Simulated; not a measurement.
Consider the following.

```
CELL_PARAMETERS angstrom
      3.09374     0.00000     0.00000
     -1.54687     2.67926     0.00000
      0.00000     0.00000     3.29285
ATOMIC_POSITIONS crystal
  Nb 0.00000 0.00000 0.00000
  B  0.33333 0.66667 0.50000
  B  0.66667 0.33333 0.50000
```

These are PBEsol, DFPT electron-phonon coupling, linearised Boltzmann equation (plane waves, PAW, scalar-relativistic) values and carry that method's errors. Cell: relaxed with this functional, without spin-orbit coupling.

### Question
Predict λ, the logarithmic mean phonon energy and the superconducting Tc for μ* = 0.10 referred to 46 meV.

### Answer
λ = 0.69, ħω_log = 33 meV, Tc 12.3 K from the anisotropic Eliashberg equations. μ* is a chosen number, and Tc is 14.7 K at 0.08 and 6.6 K at 0.16.

A metal at this level (no band gap). The phonons are harmonic. Spin-orbit coupling is left out. Halving the electron mesh (32x32x24) moves the coupling by 0.2 %, Tc by up to 3 %. Smearing 0.20 eV; phonons on a 5x5x4 q mesh, which this run doesn't test.
